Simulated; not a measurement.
The parent structure is GaN in the zinc blende structure (space group F-43m, No. 216).

```
CELL_PARAMETERS angstrom
      0.00000     2.27440     2.27440
      2.27440     0.00000     2.27440
      2.27440     2.27440     0.00000
ATOMIC_POSITIONS crystal
  N  0.75000 0.75000 0.75000
  Ga 0.00000 0.00000 0.00000
```

Cartesian axes are those of the cell as printed.

All numbers come from PBE/PAW, no spin-orbit coupling, earlier PAW set.

Free-standing slabs (2 atom(s) a layer) normal to [110] with 15 Å of vacuum; in-plane cell held at bulk.

One change was made to it. Results:

The band gap drops by 0.02 eV (1.54 eV → 1.52 eV); the gap character amounts to indirect, Γ–Z (60 % along) → Γ; the excess energy per area of both faces (slab less bulk energy over the cell's area: twice a surface energy) is 3.35 J/m².

Task: Which change produced these results?
A. 4 layers
B. 6 layers
C. 5 layers

Result: A, 4 layers. For comparison, the band gap in the other runs: 5 layers gives 1.41 eV; 6 layers gives 1.46 eV.

Slab and bulk use different k-meshes, which limits the precision of the excess energy. Whether these cells are dynamically stable was not tested. This is not the structure that GaN has at room temperature and ambient pressure. k-point labels follow each cell's own Brillouin zone.
